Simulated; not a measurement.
Subject: the energy to part NiCl2 (R-3m) into free NiCl2 molecules, per molecule. Reaction: NiCl2 (R-3m) → NiCl2 (gas).

NiCl2 (R-3m), 3 atoms in the cell; spin state with PBE: net moment 2.0 μB a cell, k-point mesh 12×12×12 on the run's own vectors.
```
NiCl2
1.0
   -1.72675     2.99082     0.00000
   -3.45351     0.00000     0.00000
   -1.72675     0.99694     5.72164
Ni Cl
1 2
Direct
  0.00000   0.00000   0.00000
  0.74297   0.74297   0.77109
  0.25703   0.25703   0.22891
```

An isolated NiCl2 molecule (triplet) in a box of 11 × 11 × 16 Å.
```xyz
3

Ni     0.0000     0.0000     0.0000
Cl     0.0000     0.0000     2.0337
Cl     0.0000     0.0000    -2.0337
```

Computed with an electronic-structure code (plane waves, PAW), the program's default PAW set, cutoff 420 eV, 500 eV for r2SCAN. The structures are at rest with PBE+D3(BJ); other levels are single points on them. HSE06 runs on coarser k-point meshes, mended by the PBE difference between the two meshes. Neutral cells; Fermi-Dirac smearing of at most 0.05 eV in the solids, energies taken to zero width. The lattices are those relaxed with PBE+D3(BJ), so at other levels the solids can be strained, which adds to the spread. A dispersion term (D3(BJ), or D4 for r2SCAN) was computed beside these levels and is taken off wherever the name lacks it. Nuclei at rest; no vibrational terms. No Hubbard U is applied. Spin states are those reached from the starting moments, not proven ground states. Where moments are parallel, another order may lie lower.

### Question
Give the value at the level PBE+D3(BJ).

### Answer
2.15 eV, for NiCl2 (R-3m) → NiCl2 (gas).

### Question
What do the other levels give, and how wide is the spread?

### Answer
```
Functional  value (eV)  less PBE+D3(BJ)
----------  ----------  ---------------
PBE               1.49            -0.66
r2SCAN+D4         2.48             0.33
HSE06             1.85            -0.30
```

The levels shown span 0.99 eV, from PBE (1.49) to r2SCAN+D4 (2.48).

The program is a quantum-chemistry and plane-wave code.
